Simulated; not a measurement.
**Worked sum: formation energy of BaTiO3 (R3m) from the elements**

Consider the formation energy of BaTiO3 (R3m) from the elements. Reaction: Ti (hcp) + Ba (bcc) + 3/2 O2 (gas) → BaTiO3 (R3m). Negative: the products are lower in energy. The value is per atom of the solid.

BaTiO3 (R3m), 5 atoms in the cell; spin state with PBE: run without spin. Conventional cell: a = 5.7276 Å, b = 5.7276 Å, c = 7.0711 Å, α = 90.00°, β = 90.00°, γ = 120.00°.

The program with PAW potentials; structures come from PBE relaxations, nuclei static, no net charge. The program runs with its PAW set soft_1. Other levels take these structures. The lattices are those relaxed with PBE, so at other levels the solids can be strained, which adds to the spread. A dispersion term (D3(BJ), or D4 for r2SCAN) was computed beside these levels and is taken off wherever the name lacks it. Space groups of crystals are read within 0.01 Å. The runs are scalar-relativistic, without spin-orbit coupling.

Total energies of the cells in eV, at zero smearing width. They compare only within one column; the weights balance every element.

```
cell          atoms  weight        r2SCAN     r2SCAN+D4
------------  -----  ------  ------------  ------------
BaTiO3 (R3m)      5      +2  -10183.95641  -10184.33985
Ti (hcp)          2      −1   -5008.74349   -5008.87795
Ba (bcc)          1      −2   -5964.59306   -5964.63876
O2 (gas)          2      −3   -1131.97288   -1131.97467
```

r2SCAN: 2 × (-10183.95641) − (-5008.74349) − 2 × (-5964.59306) − 3 × (-1131.97288) = -34.065 eV; dividing by 10 atoms gives -3.41 eV/atom.

r2SCAN+D4: 2 × (-10184.33985) − (-5008.87795) − 2 × (-5964.63876) − 3 × (-1131.97467) = -34.600 eV; dividing by 10 atoms gives -3.46 eV/atom.

What follows from the r2SCAN value: A formula unit of BaTiO3 has 5 atoms, so it forms with -3.4065 × 5 = -17.032 eV, or -1643.3 kJ/mol at 96.485 kJ/mol per eV.
